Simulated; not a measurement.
CaMn2P2, response to strain

Base system: CaMn₂P₂ (space group P-3m1, No. 164; a = 3.727 Å, c = 6.685 Å; ferromagnetic; a cell from a computed database, its experimental status unchecked). Axes: x lies along a and z along c of the hexagonal cell.

Strains are applied to the cell and any free atomic positions relax; under biaxial strain the out-of-plane vector relaxes too; under stress the whole cell relaxes.

All numbers come from PBEsol, without spin-orbit coupling.

Notes on the quantities. pressure: mean of the normal stresses, compression positive.

```csv
change,pressure,largest site moment,shortest interatomic distance
base,0.0 GPa,1.59 μB,2.227 Å
"biaxial strain −4.69 %, plane normal [001], relaxed out of plane",8.0 GPa,1.43 μB,2.192 Å
"biaxial strain −1.13 %, plane normal [001], relaxed out of plane",1.9 GPa,1.56 μB,2.235 Å
isotropic strain +4.13 %,-9.1 GPa,1.97 μB,2.263 Å
"uniaxial stress, 5 GPa tension along z",–,1.64 μB,2.252 Å
```

The magnetic state is the one reached from the starting moments; the real material's order can differ, and small cells can't hold many antiferromagnetic ones. Without a gap, meshes like the base's 14×14×7 leave anisotropic stresses uncertain by several tenths of a GPa, and small strain energies with them. Stability under load was not tested beyond the relaxation.
